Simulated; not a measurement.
Consider BaS in the rock salt structure (space group Fm-3m, No. 225; a = 6.429 Å). Axes: x, y, z lie along the cube axes.

Calculations: PBE, PAW, 420 eV (without spin-orbit coupling).

The change: the cell is compressed by 2.00 % along z with no lateral relaxation, atoms relaxed at fixed cell.

Task: Predict the stress tensor and what it implies for the stiffness.

Result: Stress of the strained cell less that of the base (GPa, compression positive):
```
   0.37    0.00    0.00
   0.00    0.37    0.00
   0.00    0.00    2.05
```

Then −Δσ_ii/ε with ε = -0.0200 gives secant stiffness values (nonlinear terms included at this strain): C33 ≈ 103 GPa, C13 ≈ 18 GPa and C23 ≈ 18 GPa.

As a check, the harmonic strain energy −½ V₀ Δσ:ε is 4.3 meV/atom; the computed energy rise is 4.0 meV/atom.

No phonon test of stability was made.
